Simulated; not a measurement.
The reference is BN (space group P6_3/mmc, No. 194; a = 2.506 Å, c = 6.615 Å; layered, stacked along the Cartesian z axis). Axes: x lies along a and z along c of the hexagonal cell.

All numbers come from PBE-D3(BJ), spin-orbit coupling left out.

For the base:

| Item | Result |
|---|---|
| Band gap | 4.24 eV |
| Smallest direct gap | 4.64 eV |
| Gap character | indirect, k = (0.267, 1/3, 0) in the run's primitive reciprocal basis → M |

It is then changed as follows: biaxial strain +0.60 %, plane normal [001], relaxed out of plane (Cartesian); in-plane vectors clamped, the third vector and the atoms free.

Problem. Predict the new band gap, smallest direct gap, out-of-plane strain and gap character.

Solution. The band gap drops by 0.03 eV (4.24 eV → 4.21 eV); the smallest direct gap drops by 0.05 eV, from 4.64 eV to 4.59 eV; the out-of-plane strain is close to zero (+0.02 %, too small for its sign to be trusted); the gap character is unchanged: indirect, from the same k-point near K, (0.267, 1/3, 0) in the base's reciprocal basis, to M.

Whether these cells are dynamically stable was not tested.
